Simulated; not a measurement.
**Pressure series in BaAg2GeS4**

Start from BaAg2GeS4 (space group I-42m, No. 121).

```xyz
8
Lattice="-3.3632 3.3632 4.0252 3.3632 -3.3632 4.0252 3.3632 3.3632 -4.0252" Properties=species:S:1:pos:R:3 pbc="T T T"
Ge     0.0000     0.0000     4.0252
Ag     0.0000     3.3632     2.0126
Ag     3.3632     0.0000     2.0126
S      1.2898     1.2898     2.7532
S      1.2898    -1.2898     5.2972
S      2.0734     2.0734    -1.2720
S     -1.2898     1.2898     5.2972
Ba     0.0000     0.0000     0.0000
```

Cell and atoms are relaxed at each pressure.

Level of theory: PBEsol, no spin-orbit coupling.

| pressure (GPa) | volume per atom (Å³/atom) |
|---|---|
| -2 | 23.817 |
| -1 | 23.257 |
| 0 | 22.765 |
| 0.3 | ? |
| 0.7 | 22.453 |
| 3 | 21.553 |
| 5 | 20.895 |
| 7.5 | 20.189 |
| 10 | 19.582 |

### Question
Fit the third-order Birch–Murnaghan form P(V) = (3B₀/2)[(V₀/V)^(7/3) − (V₀/V)^(5/3)]·[1 + (3/4)(B₀′ − 4)((V₀/V)^(2/3) − 1)] (squares taken in P) to the rows shown and predict the withheld row.

### Answer
Least squares on the printed values gives V₀ = 22.769 Å³/atom, B₀ = 48.9 GPa, B₀′ = 4.0; this predicts 22.631 Å³/atom, and the run gives 22.631 Å³/atom, in agreement.

Load acts through the strain it causes; cell and atoms are relaxed under it. No phonon test of stability was made. Competing high-pressure phases were not computed.
